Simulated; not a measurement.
Start of a relaxation of (ZnO)7/(NbN)7 rock salt (110) superlattice on MgO (ZnO and NbN held in this type, which need not be the stable form):

```xyz
28
Lattice="3.0078 0.0000 0.0000 0.0000 4.2536 0.0000 0.0000 0.0000 22.1492" Properties=species:S:1:pos:R:3 pbc="T T T"
Zn     0.0000     0.0000     0.0000
O      0.0000     2.1268     0.0000
Zn     1.5039     2.1268     1.5520
O      1.5039     0.0000     1.5520
Zn     0.0000     0.0000     3.1040
O      0.0000     2.1268     3.1040
Zn     1.5039     2.1268     4.6560
O      1.5039     0.0000     4.6560
Zn     0.0000     0.0000     6.2080
O      0.0000     2.1268     6.2080
Zn     1.5039     2.1268     7.7600
O      1.5039     0.0000     7.7600
Zn     0.0000     0.0000     9.3120
O      0.0000     2.1268     9.3120
Nb     1.5039     2.1268    10.8941
N      1.5039     0.0000    10.8941
Nb     0.0000     0.0000    12.5063
N      0.0000     2.1268    12.5063
Nb     1.5039     2.1268    14.1184
N      1.5039     0.0000    14.1184
Nb     0.0000     0.0000    15.7306
N      0.0000     2.1268    15.7306
Nb     1.5039     2.1268    17.3427
N      1.5039     0.0000    17.3427
Nb     0.0000     0.0000    18.9549
N      0.0000     2.1268    18.9549
Nb     1.5039     2.1268    20.5671
N      1.5039     0.0000    20.5671
```

The numbers are results of PBE (plane waves to 420 eV, PAW), not measurements. No spin–orbit coupling; the runs are not spin-polarised. Its k-point mesh 12×9×2, Fermi–Dirac width 0.05 eV.

Held fixed: cell quantities a, b, angles; free forces relaxed under 0.02 eV/Å.

Problem. What does it relax into, and how much energy is released?

Solution. The energy falls by 1.168 eV, and the end has space group Pmmm, which the start had and the run cannot lower.

```xyz
28
Lattice="3.0078 0.0000 0.0000 0.0000 4.2536 0.0000 0.0000 0.0000 22.5811" Properties=species:S:1:pos:R:3 pbc="T T T"
Zn     0.0000     0.0000     0.0694
O      0.0000     2.1268    -0.0577
Zn     1.5039     2.1268     1.6262
O      1.5039     0.0000     1.6233
Zn     0.0000     0.0000     3.1904
O      0.0000     2.1268     3.1597
Zn     1.5039     2.1268     4.7468
O      1.5039     0.0000     4.7468
Zn     0.0000     0.0000     6.3032
O      0.0000     2.1268     6.3339
Zn     1.5039     2.1268     7.8674
O      1.5039     0.0000     7.8704
Zn     0.0000     0.0000     9.4243
O      0.0000     2.1268     9.5513
Nb     1.5039     2.1268    11.2912
N      1.5039     0.0000    10.9939
Nb     0.0000     0.0000    12.6306
N      0.0000     2.1268    12.9008
Nb     1.5039     2.1268    14.5183
N      1.5039     0.0000    14.3312
Nb     0.0000     0.0000    16.0373
N      0.0000     2.1268    16.0373
Nb     1.5039     2.1268    17.5563
N      1.5039     0.0000    17.7435
Nb     0.0000     0.0000    19.4441
N      0.0000     2.1268    19.1739
Nb     1.5039     2.1268    20.7834
N      1.5039     0.0000    21.0808
```
